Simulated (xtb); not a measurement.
xtb 6.7.1, GFN2-xTB: Ru(phen)3, charge +2, multiplicity 1, 67 atoms. The geometry is a generated start, not checked to be a minimum at this level.

| Item | Value |
|---|---|
| run flags | --grad |
| method | GFN2-xTB |
| --acc | 1 (default) |
| --etemp (K) | 300 (default) |
| basis functions | 202 |
| valence electrons | 204 |

Charge 2 and multiplicity 1 are set for this test and not shown to be the ground state.

One run each on 1 thread. Values of broydamp tried: 0.02, 0.05, 0.1, 0.2, 0.4 (default), 0.6, 0.8, 1.

Predict the course of the SCC iterations along this series.

Fewest SCC iterations, within one of each other: 0.4 (default) with 14, 0.6 with 14, 0.8 with 15. The count rises to 30 at 0.02. All converge to one solution.

| broydamp | SCC iterations | end |
|---|---|---|
| 0.02 | 30 | same solution |
| 0.05 | 25 | same solution |
| 0.1 | 19 | same solution |
| 0.2 | 17 | same solution |
| 0.4 (default) | 14 | same solution |
| 0.6 | 14 | same solution |
| 0.8 | 15 | same solution |
| 1 | 19 | same solution |
